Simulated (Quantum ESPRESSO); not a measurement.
**Input and output of a self-consistent single point for CrGa4 (I4mm, 5 atoms in the cell) (Quantum ESPRESSO)**

Computed with LDA (PZ), GBRV 1.5 ultrasoft (LDA) pseudopotentials (plane waves; Quantum ESPRESSO 7.5).

The input file:

```fortran
&control
  calculation = 'scf',
  outdir = './out',
  pseudo_dir = './',
  tprnfor = .true.,
  tstress = .true.,
/
&system
  ibrav = 7,
  A = 5.62607000,
  C = 5.62607000,
  nat = 5,
  ntyp = 2,
  ecutwfc = 50,
  ecutrho = 400,
  occupations = 'smearing',
  smearing = 'fd',
  degauss = 0.0073499,
/
&electrons
  conv_thr = 1.0e-11,
  mixing_beta = 0.3,
/
ATOMIC_SPECIES
Cr    51.9961  cr_lda_v1.5.uspp.F.UPF
Ga    69.7230  ga_lda_v1.4.uspp.F.UPF
ATOMIC_POSITIONS crystal
Cr    0.00888700    0.00000000   -0.00888700
Ga    0.00000000    0.00000000    0.50000000
Ga    0.00000000    0.50000000    0.00000000
Ga    0.50000000    0.00000000    0.00000000
Ga    0.50000000   -0.50000000   -0.50000000
K_POINTS automatic
4 4 4  0 0 0
```

Log, with long lists cut:

```
     G-vector sticks info
     --------------------
     sticks:   dense  smooth     PW     G-vecs:    dense   smooth      PW
     Sum        2543    1267    375                81037    28675    4585

     bravais-lattice index     =            7
     lattice parameter (alat)  =      10.6317  a.u.
     unit-cell volume          =     600.8720 (a.u.)^3
     number of atoms/cell      =            5
     number of atomic types    =            2
     number of electrons       =        90.00
     number of Kohn-Sham states=           54
     kinetic-energy cutoff     =      50.0000  Ry
     charge density cutoff     =     400.0000  Ry
     scf convergence threshold =      1.0E-11
     mixing beta               =       0.3000
     number of iterations used =            8  plain     mixing
     Exchange-correlation=  SLA  PZ   NOGX NOGC
                           (   1   1   0   0   0   0   0)

     crystal axes: (cart. coord. in units of alat)
               a(1) = (   0.500000  -0.500000   0.500000 )
               a(2) = (   0.500000   0.500000   0.500000 )
               a(3) = (  -0.500000  -0.500000   0.500000 )

     reciprocal axes: (cart. coord. in units 2 pi/alat)
               b(1) = (  1.000000 -1.000000  0.000000 )
               b(2) = (  0.000000  1.000000  1.000000 )
               b(3) = ( -1.000000  0.000000  1.000000 )

     ./cr_lda_v1.5.uspp.F.UPF
     Pseudo is Ultrasoft + core correction, Zval = 14.0
     Using radial grid of  857 points,  6 beta functions with:
     Q(r) pseudized with  8 coefficients,  rinner =    0.950   0.950   0.950
                                                       0.950   0.950

     ./ga_lda_v1.4.uspp.F.UPF
     Pseudo is Ultrasoft + core correction, Zval = 19.0
     Using radial grid of  871 points,  6 beta functions with:
     Q(r) pseudized with  8 coefficients,  rinner =    1.250   1.250   1.250
                                                       1.250   1.250

     atomic species   valence    mass     pseudopotential
     Cr               14.00    51.99610     Cr( 1.00)
     Ga               19.00    69.72300     Ga( 1.00)

      8 Sym. Ops. (no inversion) found

   Cartesian axes

     site n.     atom                  positions (alat units)
         1        Cr     tau(   1) = (   0.0088870   0.0000000   0.0000000  )
         2        Ga     tau(   2) = (  -0.2500000  -0.2500000   0.2500000  )
         3        Ga     tau(   3) = (   0.2500000   0.2500000   0.2500000  )
         4        Ga     tau(   4) = (   0.2500000  -0.2500000   0.2500000  )
         5        Ga     tau(   5) = (   0.2500000  -0.2500000  -0.2500000  )

     number of k points=    13  Fermi-Dirac smearing, width (Ry)=  0.0073
                       cart. coord. in units 2pi/alat
        k(    1) = (   0.0000000   0.0000000   0.0000000), wk =   0.0312500
        k(    2) = (  -0.2500000   0.0000000   0.2500000), wk =   0.2500000
        k(    3) = (   0.5000000   0.0000000  -0.5000000), wk =   0.1250000
   [... 10 lines left out ...]

     Dense  grid:    81037 G-vectors     FFT dimensions: (  60,  60,  60)

     Smooth grid:    28675 G-vectors     FFT dimensions: (  45,  45,  45)

     Initial potential from superposition of free atoms

     starting charge      85.0000, renormalised to      90.0000

     negative rho (up, down):  2.991E-04 0.000E+00

     Self-consistent Calculation

     iteration #  1     ecut=    50.00 Ry     beta= 0.30
     Davidson diagonalization with overlap
     ethr =  1.00E-02,  avg # of iterations =  3.9

     total energy              =   -1813.47530094 Ry
     estimated scf accuracy    <      66.48847074 Ry

     iteration #  2     ecut=    50.00 Ry     beta= 0.30
     Davidson diagonalization with overlap
     ethr =  1.00E-02,  avg # of iterations =  3.5

     negative rho (up, down):  3.293E-04 0.000E+00

     total energy              =   -1833.82627037 Ry
     estimated scf accuracy    <      16.91403928 Ry

     iteration #  3     ecut=    50.00 Ry     beta= 0.30
     Davidson diagonalization with overlap
     ethr =  1.00E-02,  avg # of iterations =  3.2

     negative rho (up, down):  1.159E-04 0.000E+00

     total energy              =   -1835.27729709 Ry
     estimated scf accuracy    <       1.60346222 Ry

   [... 16 blocks of this kind left out ...]

     iteration # 20     ecut=    50.00 Ry     beta= 0.30
     Davidson diagonalization with overlap
     ethr =  1.00E-13,  avg # of iterations =  1.0

     negative rho (up, down):  2.178E-04 0.000E+00

     total energy              =   -1835.44745536 Ry
     estimated scf accuracy    <          1.9E-11 Ry

     iteration # 21     ecut=    50.00 Ry     beta= 0.30
     Davidson diagonalization with overlap
     ethr =  1.00E-13,  avg # of iterations =  1.0

     negative rho (up, down):  2.178E-04 0.000E+00

     End of self-consistent calculation

          k = 0.0000 0.0000 0.0000 (  3559 PWs)   bands (ev):

   -82.6540 -82.6539 -82.6539 -82.6512 -82.6512 -82.6511 -82.6491 -82.6490
   -82.5532 -82.5532 -82.5532 -82.5496 -59.3615 -31.1034 -31.1034 -31.1027
    -3.7165  -3.7163  -3.6333  -3.6214  -3.6213  -3.5618  -3.5618  -3.5616
    -3.4302  -3.4299  -3.4299  -3.4083  -3.4083  -3.4083  -3.3023  -3.3020
    -3.3020  -3.1663  -3.1663  -3.1663   0.7478   7.4165   7.4204   7.4204
     9.8637   9.8652   9.8652  10.4331  10.4600  10.4600  10.8216  10.8494
    13.4292  13.4317  13.4317  15.4979  16.0342  16.0352

          k =-0.2500 0.0000 0.2500 (  3601 PWs)   bands (ev):

   -82.6538 -82.6537 -82.6533 -82.6515 -82.6515 -82.6509 -82.6498 -82.6494
   -82.5533 -82.5533 -82.5527 -82.5502 -59.3614 -31.1047 -31.1042 -31.1030
    -3.6874  -3.6489  -3.5933  -3.5835  -3.5778  -3.5663  -3.5154  -3.5138
    -3.4482  -3.4384  -3.4319  -3.4195  -3.4021  -3.3998  -3.3374  -3.3167
    -3.3148  -3.2551  -3.2104  -3.2074   1.3432   5.7078   6.6839   7.0914
     8.9433   9.6488   9.9369   9.9921  10.2068  11.6206  11.8729  12.0142
    13.8593  13.8917  14.5436  16.2513  16.9530  17.1210

   [... 11 blocks of this kind left out ...]

     the Fermi energy is    10.7211 ev

!    total energy              =   -1835.44745536 Ry
     estimated scf accuracy    <          1.6E-12 Ry
     smearing contrib. (-TS)   =      -0.00183858 Ry
     internal energy E=F+TS    =   -1835.44561677 Ry

     The total energy is F=E-TS. E is the sum of the following terms:
     one-electron contribution =   -1479.68288116 Ry
     hartree contribution      =     775.35561895 Ry
     xc contribution           =    -213.11535094 Ry
     ewald contribution        =    -918.00300362 Ry

     convergence has been achieved in  21 iterations

     negative rho (up, down):  2.178E-04 0.000E+00

     Forces acting on atoms (cartesian axes, Ry/au):

     atom    1 type  1   force =    -0.02771953   -0.00000000    0.00000000
     atom    2 type  2   force =     0.00692988    0.00405824   -0.00405824
     atom    3 type  2   force =     0.00692988    0.00405824    0.00405824
     atom    4 type  2   force =     0.00692988   -0.00405824    0.00405824
     atom    5 type  2   force =     0.00692988   -0.00405824   -0.00405824

     Total force =     0.033049     Total SCF correction =     0.000001

     negative rho (up, down):  2.178E-04 0.000E+00
          total   stress  (Ry/bohr**3)                   (kbar)     P=      -55.47
  -0.00038147  -0.00000000  -0.00000000          -56.12       -0.00       -0.00
  -0.00000000  -0.00037486   0.00000000           -0.00      -55.14        0.00
  -0.00000000   0.00000000  -0.00037486           -0.00        0.00      -55.14

   JOB DONE.
```

The run converged in 21 iterations.

The starting cell comes from a database of computed structures (which also holds hypothetical and non-ambient phases and stackings), without a prior relaxation at this level. Its lattice was rescaled by up to half a per cent. The Cr atom was moved a little off its site on purpose, which lowers the symmetry from the crystal's own Im-3m to I4mm. Spin polarisation is off. With a pressure of about -6 GPa the cell is away from its equilibrium volume at this level.

Cost on one core of a shared machine: roughly 3 min.
